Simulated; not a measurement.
## LiF with two functionals

The parent structure is LiF in the rock salt structure (space group Fm-3m, No. 225; a = 4.068 Å).

(Cell as relaxed with PBE.)

Levels (PAW): PBE (420 eV, spin-orbit coupling left out); r2SCAN (500 eV, spin-orbit coupling left out).

Each level relaxes its own structure.

```json
[
 {"quantity": "volume per atom", "PBE": "8.41 Å³", "r2SCAN": "?"},
 {"quantity": "lattice parameter a", "PBE": "4.068 Å", "r2SCAN": "?"},
 {"quantity": "band gap", "PBE": "8.83 eV", "r2SCAN": "?"},
 {"quantity": "gap character", "PBE": "direct at Γ", "r2SCAN": "?"},
 {"quantity": "electron mass", "PBE": "0.86 mₑ", "r2SCAN": "?"}
]
```

Task: Predict the r2SCAN column.

Result: 
- volume per atom, r2SCAN: 7.94 Å³
- lattice parameter a, r2SCAN: 3.990 Å
- band gap, r2SCAN: 10.33 eV
- gap character, r2SCAN: direct at Γ
- electron mass, r2SCAN: 0.88 mₑ

PBE's volume per atom lies 0.47 Å³ above r2SCAN's (6.0 %); PBE's lattice parameter a lies 0.078 Å above r2SCAN's (1.9 %); PBE's band gap lies 1.50 eV below r2SCAN's; the two agree on the gap character. Neither level is exact; r2SCAN is the comparison here, not a measurement.

Effective masses come from finite differences of ±0.01 Å⁻¹. No phonon test of stability was made.
